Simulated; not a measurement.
# HgSe in the zinc blende structure (space group F-43m, No. 216)

```xyz
2
Lattice="0.0000 3.1300 3.1300 3.1300 0.0000 3.1300 3.1300 3.1300 0.0000" Properties=species:S:1:pos:R:3 pbc="T T T"
Se     4.6950     4.6950     4.6950
Hg     0.0000     0.0000     0.0000
```

Calculations: Kohn–Sham DFT with the PBE functional, run with PAW and 420 eV plane waves, no SOC. Γ-centred 13×13×13 mesh, Fermi–Dirac width 0.05 eV.

The volume per atom is 30.66 Å³, the density is 7.57 g/cm³ and the band gap comes out as zero. The total energy is -9641.480 eV/atom (σ→0; compares only within this code and set-up).

Spin-orbit coupling, missing from the scalar runs, can matter with Hg. Whether these cells are dynamically stable was not tested. The final runs are not spin-polarised. The zero gap fits HgSe's known nature as a semimetal with inverted bands: the s-like level at Γ lies below the p-like valence levels, which are degenerate by symmetry and only partly filled.
